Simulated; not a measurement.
**AlAs, thickness series**

Base system: AlAs in the wurtzite structure (space group P6_3mc, No. 186; a model cell, its experimental status unchecked).

```
AlAs
1.0
    4.00332     0.00000     0.00000
   -2.00166     3.46698     0.00000
    0.00000     0.00000     6.58051
Al As
2 2
Direct
  0.66667   0.33333   0.99985
  0.33333   0.66667   0.49985
  0.66667   0.33333   0.62535
  0.33333   0.66667   0.12535
```

Cartesian axes are those of the cell as printed.

Free-standing slabs (4 atom(s) a layer) normal to the y axis with 15 Å of vacuum; in-plane cell held at bulk.

Calculations: DFT with PBEsol, PAW potentials and a 420 eV plane-wave cutoff, scalar-relativistic without spin-orbit coupling, earlier PAW set.

```csv
case,band gap,change of the spacing d23 from its bulk value of 2.311 Å,smallest direct gap
base,1.64 eV,–,1.72 eV
1 layer,2.44 eV,–,–
2 layers,1.53 eV,+4.0 %,1.66 eV
3 layers,1.49 eV,+2.2 %,1.60 eV
4 layers,1.41 eV,+2.1 %,1.57 eV
```

No phonon test of stability was made. This is not the structure that AlAs has at room temperature and ambient pressure.
